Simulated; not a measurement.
Starting geometry of a relaxation of a model of amorphous In38O57H, as an ab initio quench left it, thermal displacements included (the thermostat lags, so the frame can be far hotter than the set 300 K). It is a model cell: composition and starting density were chosen by hand, and all elements were melted together. Formal charges leave 1 electron over.

```
CELL_PARAMETERS angstrom
     11.18326     0.00000     0.00000
      0.00000    11.18326     0.00000
      0.00000     0.00000    11.18326
ATOMIC_POSITIONS crystal
  In 0.87314 0.46285 0.38397
  In 0.26935 0.36169 0.86498
  In 0.53039 0.45441 0.79981
  In 0.86491 0.22008 0.17690
  In 0.80863 0.67567 0.57563
  In 0.25638 0.10690 0.04776
  In 0.33443 0.12075 0.41972
  In 0.00836 0.86757 0.79400
  In 0.81455 0.29796 0.63978
  In 0.36448 0.85113 0.18787
  In 0.58656 0.68076 0.14575
  In 0.42329 0.39237 0.10750
  In 0.18280 0.33938 0.29785
  In 0.07166 0.01355 0.26035
  In 0.52443 0.10358 0.17867
  In 0.57178 0.35087 0.36191
  In 0.00573 0.45383 0.76822
  In 0.07532 0.50371 0.06183
  In 0.23412 0.83076 0.48955
  In 0.73368 0.96037 0.71581
  In 0.55455 0.89209 0.43544
  In 0.76676 0.42360 0.03274
  In 0.31167 0.69873 0.88426
  In 0.31380 0.42794 0.56113
  In 0.79532 0.67688 0.88857
  In 0.82825 0.94420 0.01121
  In 0.06864 0.76905 0.11155
  In 0.12034 0.61250 0.34550
  In 0.99269 0.16800 0.89330
  In 0.25407 0.99522 0.74776
  In 0.52150 0.92462 0.93453
  In 0.74002 0.12693 0.42155
  In 0.51306 0.74899 0.68663
  In 0.66198 0.19528 0.89943
  In 0.82156 0.83402 0.32391
  In 0.97529 0.01053 0.52468
  In 0.42919 0.62179 0.38635
  In 0.50463 0.18705 0.64396
  O  0.91319 0.52828 0.92348
  O  0.40769 0.86932 0.80407
  O  0.68721 0.84315 0.86993
  O  0.26463 0.56579 0.45211
  O  0.64779 0.84339 0.59557
  O  0.74971 0.33911 0.44576
  O  0.18664 0.11827 0.87522
  O  0.41853 0.00599 0.05771
  O  0.87818 0.74999 0.73578
  O  0.40035 0.61042 0.74545
  O  0.68222 0.19910 0.24650
  O  0.73605 0.79510 0.16096
  O  0.40783 0.31849 0.70328
  O  0.69393 0.59885 0.02449
  O  0.35555 0.05973 0.61157
  O  0.42966 0.24674 0.26128
  O  0.65723 0.03078 0.02563
  O  0.01891 0.60324 0.19568
  O  0.99255 0.85021 0.26048
  O  0.94575 0.79928 0.97205
  O  0.07849 0.00845 0.66958
  O  0.24588 0.45821 0.16540
  O  0.25278 0.28441 0.46392
  O  0.69534 0.96898 0.34472
  O  0.52577 0.49778 0.23089
  O  0.50689 0.75386 0.29787
  O  0.80137 0.63531 0.39646
  O  0.93767 0.07053 0.08149
  O  0.94364 0.14419 0.35330
  O  0.23722 0.76529 0.30052
  O  0.88749 0.47823 0.61052
  O  0.55449 0.16191 0.47619
  O  0.41319 0.78654 0.52458
  O  0.18436 0.94277 0.12173
  O  0.18416 0.99402 0.42610
  O  0.18575 0.46347 0.73329
  O  0.08295 0.34540 0.94086
  O  0.88756 0.01096 0.83976
  O  0.86689 0.40710 0.18972
  O  0.33396 0.25896 0.00844
  O  0.57732 0.07707 0.78771
  O  0.87801 0.86423 0.49202
  O  0.44869 0.76278 0.03665
  O  0.07668 0.74208 0.51573
  O  0.39225 0.49176 0.92818
  O  0.64346 0.31109 0.72972
  O  0.97651 0.26930 0.72012
  O  0.04913 0.44535 0.39741
  O  0.83342 0.25331 0.97579
  O  0.18083 0.80862 0.78001
  O  0.80917 0.10450 0.60361
  O  0.18431 0.66219 0.00810
  O  0.65427 0.60596 0.73402
  O  0.60205 0.36187 0.97756
  O  0.16618 0.17201 0.21566
  O  0.42370 0.00311 0.31440
  O  0.49320 0.48139 0.48959
  H  0.09857 0.69035 0.58816
```

Method: PBE, scalar-relativistic without spin-orbit coupling (plane waves to 420 eV, PAW). Sampling: the zone centre alone; Fermi-Dirac width 0.02 eV; collinear spin, started from a total moment of 1 μB (the moments died out). One k-point is coarse where levels lie close to the Fermi energy, as here: forces can move by some tenths of an eV/Å on a denser mesh. The cell is held.

Bonds are counted up to In-In 3.12 Å, In-O 2.70 Å, In-H 2.08 Å, O-O 1.58 Å, O-H 1.16 Å, H-H 0.90 Å. Two cations that share two anions don't count as bonded, nor two that share one unless they lie closer than In-In 3.04 Å.

Task: What does the relaxation do?

Result: The energy falls by 85 meV/atom in 28 steps, and the largest force component goes from 2.81 to 0.017 eV/Å. The run converged. A later point on a denser mesh shows stress components of up to 0.7 GPa. Mean coordination at one set of cut-offs (metal atoms count anions alone where O, N, F or Cl are present): In 5.29 to 5.34, O 3.54 to 3.58, H 1.00 to 1.00.

Task: Which 6 atoms move most, and how (Å, apart from the cell's own change and a common shift)?

Result: 
| atom | dx | dy | dz |
|---|---|---|---|
| O59 | 0.36 | -0.86 | -0.36 |
| O57 | -0.52 | 0.33 | -0.72 |
| H96 | 0.23 | -0.83 | -0.38 |
| In5 | 0.82 | 0.15 | -0.26 |
| O88 | 0.11 | 0.14 | 0.67 |
| O82 | 0.02 | -0.67 | -0.02 |
